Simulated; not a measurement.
Take AlAs in the zinc blende structure (space group F-43m, No. 216; a = 5.678 Å) as the base.

Method: r2SCAN (PAW; 500 eV plane waves; no SOC).

Carriers are added at fixed cell with a uniform background; the Fermi–Dirac width is that of 300 K.

One change was made to it. Results:

```tsv
quantity	base	after
gap between the host's bands	1.82 eV	1.71 eV
Fermi level relative to the doped band's edge (positive inside the band; to 0.05 eV)	–	+1.10 eV
gap character	indirect, Γ → X	indirect, Γ → X
```

### Question
Which of these changes matches the shifts?
A) holes 7.0×10^21 cm⁻³
B) holes 5.0×10^21 cm⁻³
C) holes 7.0×10^20 cm⁻³
D) electrons 7.0×10^21 cm⁻³

### Answer
D, electrons 7.0×10^21 cm⁻³. For comparison, the Fermi level from band edge in the other runs: holes 7.0×10^20 cm⁻³ gives +0.15 eV; holes 5.0×10^21 cm⁻³ gives +0.50 eV; holes 7.0×10^21 cm⁻³ gives +0.60 eV.

Charged cell with a jellium background: band edges are those of the host's band count, energies are not comparable with the neutral cell, and many-body gap narrowing is missing. Whether these cells are dynamically stable was not tested.
